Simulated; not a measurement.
A computed series for LiCl: thickness series

The reference is LiCl in the rock salt structure (space group Fm-3m, No. 225; a = 5.151 Å). Axes: x, y, z lie along the cube axes.

Free-standing slabs (2 atom(s) a layer) normal to the z axis with 15 Å of vacuum; in-plane cell held at bulk.

Method: PBE (plane waves to 420 eV, PAW, without spin-orbit coupling), earlier PAW set.

Notes on the quantities. layer's space group: with vacuum; excess energy per area of both faces: slab less bulk energy over the cell's area: twice a surface energy.

| variant | smallest direct gap | thickness between the outermost nuclei | layer's space group | band gap | excess energy per area of both faces |
|---|---|---|---|---|---|
| base | 6.26 eV | – | – | 6.26 eV | – |
| 1 layer | 5.57 eV | – | P4/mmm (No. 123) | 5.24 eV | – |
| 2 layers | 5.88 eV | 2.70 Å | P4/nmm (No. 129) | 5.77 eV | 0.21 J/m² |
| 3 layers | 5.86 eV | 5.24 Å | P4/mmm (No. 123) | 5.75 eV | 0.26 J/m² |
| 4 layers | 5.91 eV | 7.84 Å | P4/nmm (No. 129) | 5.85 eV | 0.24 J/m² |
| 5 layers | 5.91 eV | 10.40 Å | P4/mmm (No. 123) | 5.86 eV | 0.25 J/m² |
| 6 layers | 5.92 eV | 12.98 Å | P4/nmm (No. 129) | 5.88 eV | 0.25 J/m² |
| 7 layers | 5.92 eV | 15.55 Å | P4/mmm (No. 123) | 5.89 eV | 0.25 J/m² |

The excess energy carries the mismatch between the slab's and the bulk's meshes. Stability against distortions was not tested.

The program is an electronic-structure code.
